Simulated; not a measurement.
Candidates (primitive cells; geometry: relaxed with this functional, without spin-orbit coupling):
A. ZrC (Fm-3m), a = b = c = 3.302 Å, α = β = γ = 60.00°
B. ZrB₂ (P6/mmm), a = 3.154 Å, b = 3.154 Å, c = 3.508 Å, α = 90.00°, β = 90.00°, γ = 120.00°
C. Ag (Fm-3m), a = b = c = 2.8661 Å, α = β = γ = 60.00°
D. LaAs (Fm-3m), a = b = c = 4.321 Å, α = β = γ = 60.00°
E. HfRh3 (Pm-3m), a = 3.894 Å, b = 3.894 Å, c = 3.894 Å, α = 90.00°, β = 90.00°, γ = 90.00°

Problem. Rank these by resistivity at 300 K (lowest first), as the program with PBEsol, DFPT electron-phonon coupling, linearised Boltzmann equation gives it.

Solution. C (1.64 μΩ·cm), B (4.8 μΩ·cm), E (11.2 μΩ·cm), A (16.1 μΩ·cm), D (68 μΩ·cm)

Metals, LaAs a semimetal; harmonic phonons alone scatter; means over directions. Halving the electron mesh moves these values by up to 6 %; q meshes are mostly untested. Some of the runs warned that the eigensolver left states short of its tolerance. Spin-orbit coupling is left out.

Formula and space group known from diffraction (Crystallography Open Database), not checked to be the room-temperature form: HfRh3 (Pm-3m), LaAs (Fm-3m). The effect of the missing spin-orbit coupling is untested; it can matter for HfRh3, with its heavy Hf, and for LaAs, whose few carriers sit in small pockets.
